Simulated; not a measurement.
**Bulk modulus B0 of CaO (model structure, Fm-3m, No. 225, 2 atoms in the cell) at several levels of theory**

No measured value is used here.

### Question
Put these levels in order of the bulk modulus B0 that they give for CaO (model structure, Fm-3m, No. 225, 2 atoms in the cell), smallest first: LDA, PBE, PBEsol.

### Answer
PBE (106 GPa), PBEsol (116 GPa), LDA (129 GPa)

Unless a cell is named, each level is at its own relaxed cell (LDA 13.04, PBE 14.09, PBEsol 13.54 Å³/atom).

PBE, PBEsol, LDA: the bulk modulus is −V dP/dV from two relaxed cells at ±2 % in volume. Each level is taken at its own relaxed cell. The program's density-functional and Hartree–Fock values are scalar-relativistic unless marked +SOC, with PAW data made under PBE.

A model structure was made by putting elements into a prototype or built by hand; here it ended with the formula and space group of a phase in our tables.
